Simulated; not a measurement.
Candidates (primitive cells; geometry: cell and atoms relaxed with PBEsol):
A. Rb₂S (Fm-3m), a = b = c = 5.4259 Å, α = β = γ = 60.00°
B. BaF2 (Fm-3m), a = b = c = 4.3398 Å, α = β = γ = 60.00°
C. CdF$_{2}$ (Fm-3m), a = b = c = 3.807 Å, α = β = γ = 60.00°

Q: Order them by band gap (highest first) at the level the program with r2SCAN, rigid bands.

A: B (7.53 eV), C (3.80 eV), A (2.44 eV)

Spin-orbit coupling is left out.

Formula and space group known from diffraction (Crystallography Open Database), not checked to be the room-temperature form: CdF2 (Fm-3m), Rb2S (Fm-3m).
